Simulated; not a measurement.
GaP (F-43m), PBEsol, rigid bands: N_v = 4.19e19 cm⁻³ at 300 K and a hole conductivity mass of 0.411 mₑ.

Q: For 1e16 holes per cm³ at 300 K, place the Fermi level, estimate the Seebeck coefficient of a parabolic band with constant τ, and give mobility and conductivity for τ = 5 fs.

A: The level lies k_BT ln(N_v/p) = 0.216 eV above the valence-band maximum. S ≈ +(k_B/e)[ln(N_v/p) + 5/2] = 934 μV/K, against 932 μV/K from the full bands (mean over directions). μ = eτ/m = 21.4 cm²/(V·s) and σ = peμ = 0.0343 S/cm. τ is assumed, not computed.

Band transport and this doping are assumed; polarons and phonon drag are left out. Spin-orbit coupling is left out; where it splits the top of the valence band, N_v and the p-type Seebeck coefficient come out somewhat high without it.
